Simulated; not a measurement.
The parent structure is CsPbCl3 in the cubic perovskite structure (space group Pm-3m, No. 221; a = 5.619 Å).

The change: a negative pressure, −2 GPa.

Levels (PAW): PBEsol (420 eV, no SOC); r2SCAN (500 eV, spin-orbit coupling left out); HSE06 (420 eV, no spin-orbit coupling).

At the geometry relaxed with PBEsol, these levels gave the following band gaps, in shuffled order: (a) 2.73 eV, (b) 3.08 eV, (c) 2.22 eV.

Question: Match each gap to its level.

Answer: (a) r2SCAN; (b) HSE06; (c) PBEsol.

Single points use the geometry relaxed with PBEsol. HSE06 was sampled on its mesh, a few special points and the semilocal edge points, so its gap is an upper bound. Spin-orbit coupling, missing from the scalar runs, can matter with Pb. Load acts through the strain it causes; cell and atoms are relaxed under it. Stability against distortions was not tested. Many cubic perovskites are stable only at high temperature; tilts and polar distortions were not tested. This is not the structure that CsPbCl3 has at room temperature and ambient pressure.
